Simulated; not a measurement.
Cell and atoms of liquid or glassy (it is in mid-quench) Nb$_{20}$O$_{40}$: The frame is taken from the quench, at a set temperature of 1667 K (mean kinetic temperature of the ramp that ends there 1734 K), run with the CHGNet potential and a short-range wall. O atoms were pushed apart under 1.9 Å during the dynamics, to hinder bonds among them. The volume is set by the preparation, not predicted. It is a model cell: composition and starting density were chosen by hand, and all elements were melted together. Formal charges leave 20 electrons over. Levels lie close to the Fermi energy in this frame, and no moments were tried. The stretch lasted under a few ps.

```
NbO2
1.0
    9.96899     0.00000     0.00000
    0.00000     9.96899     0.00000
    0.00000     0.00000     9.96899
Nb O
20 40
Direct
  0.54572   0.73305   0.52308
  0.47490   0.19716   0.92598
  0.63048   0.97413   0.87051
  0.54534   0.08062   0.15933
  0.97532   0.60739   0.31028
  0.59548   0.38005   0.48849
  0.03031   0.34002   0.09897
  0.36314   0.85827   0.72736
  0.07245   0.27022   0.73712
  0.71690   0.73803   0.13542
  0.23617   0.74527   0.48744
  0.24590   0.00692   0.21283
  0.22588   0.25925   0.40012
  0.79468   0.13007   0.68978
  0.72593   0.34684   0.11833
  0.08557   0.76249   0.99032
  0.71425   0.94478   0.37059
  0.89365   0.35675   0.41935
  0.45419   0.48338   0.82374
  0.21473   0.59172   0.78913
  0.16339   0.73524   0.32252
  0.57247   0.04850   0.38745
  0.89750   0.24474   0.22768
  0.69124   0.17482   0.06183
  0.06914   0.51760   0.16721
  0.16841   0.07496   0.39059
  0.42145   0.60970   0.46840
  0.70341   0.97049   0.17437
  0.39866   0.86899   0.53282
  0.50930   0.42588   0.65957
  0.68746   0.23504   0.56370
  0.73200   0.52685   0.53112
  0.05685   0.23417   0.93077
  0.20855   0.24767   0.61336
  0.92828   0.28421   0.58759
  0.36669   0.02805   0.78135
  0.61066   0.89703   0.69346
  0.87680   0.77073   0.29522
  0.42021   0.27779   0.38363
  0.84827   0.35347   0.97802
  0.83711   0.02303   0.84811
  0.71104   0.37885   0.31969
  0.61869   0.77568   0.33140
  0.07155   0.46266   0.76470
  0.57778   0.82430   0.01508
  0.11637   0.91177   0.11522
  0.88333   0.76883   0.03312
  0.12682   0.80129   0.80146
  0.81624   0.01575   0.54585
  0.17945   0.24216   0.19812
  0.39257   0.92268   0.24161
  0.44694   0.66064   0.73544
  0.36319   0.08324   0.05641
  0.16371   0.63630   0.61251
  0.24442   0.66107   0.98323
  0.33232   0.36412   0.91277
  0.59031   0.45013   0.02003
  0.62182   0.17242   0.80303
  0.80461   0.56603   0.18255
  0.07004   0.41048   0.40342
```

The numbers are results of PBE, scalar-relativistic without spin-orbit coupling (plane waves to 420 eV, PAW), not measurements. Sampling: the zone centre alone; Fermi-Dirac width 0.1 eV; no spin polarisation. One k-point is coarse where levels lie close to the Fermi energy, as here: forces can move by some tenths of an eV/Å on a denser mesh.

Q: What static pressure (without the ions' kinetic part) does the frame have on this sampling and cutoff?

A: -3.84 GPa

Q: Which atoms bear the largest forces, and how large is the r.m.s. force component?

A: Nb18 (4.19 eV/Å along [-0.78, 0.23, -0.59]), Nb12 (3.91 eV/Å along [-0.53, 0.83, -0.17]), O31 (3.51 eV/Å along [-0.58, 0.67, -0.47]), Nb11 (3.38 eV/Å along [0.93, -0.08, -0.36]), Nb4 (3.26 eV/Å along [-0.99, -0.16, -0.03]), Nb15 (3.15 eV/Å along [-0.28, 0.86, -0.43]), Nb7 (3.12 eV/Å along [-0.14, -0.96, -0.26]), Nb3 (3.10 eV/Å along [0.62, -0.78, 0.04]). The r.m.s. component is 1.23 eV/Å.
